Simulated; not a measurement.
Pressure series in Gd2O3

Start from Gd₂O₃ (space group P-3m1, No. 164; a = 3.702 Å, c = 5.835 Å; ferromagnetic; a cell from a computed database, its experimental status unchecked).

Cell and atoms are relaxed at each pressure.

The values are results of PBEsol, PAW, 420 eV (no spin-orbit coupling), earlier PAW set, not measurements.

Computed cases, in order: pressure −2 GPa; pressure −1 GPa; 0 GPa (base); pressure 0.9 GPa; pressure 2.1 GPa; pressure 4.5 GPa; pressure 9 GPa; pressure 22.5 GPa.

**Question.** Between which two neighbouring cases does the gap turn between direct and indirect?

**Answer.** Between pressure 9 GPa (3.08 eV, direct at Γ) and pressure 22.5 GPa (3.05 eV, indirect, H–A (53 % along) → M). The whole series: pressure −2 GPa: 2.94 eV, direct at Γ; pressure −1 GPa: 2.96 eV, direct at Γ; 0 GPa (base): 2.97 eV, direct at Γ; pressure 0.9 GPa: 2.99 eV, direct at Γ; pressure 2.1 GPa: 3.00 eV, direct at Γ; pressure 4.5 GPa: 3.03 eV, direct at Γ; pressure 9 GPa: 3.08 eV, direct at Γ; pressure 22.5 GPa: 3.05 eV, indirect, H–A (53 % along) → M.

The magnetic state is the one reached from the starting moments; the real material's order can differ, and small cells can't hold many antiferromagnetic ones. The state of the 4f shell was not checked for lower solutions. Load acts through the strain it causes; cell and atoms are relaxed under it. Stability against distortions was not tested. Competing high-pressure phases were not computed. Where the two band edges lie in opposite spin channels, the gap is a spin-flip gap.
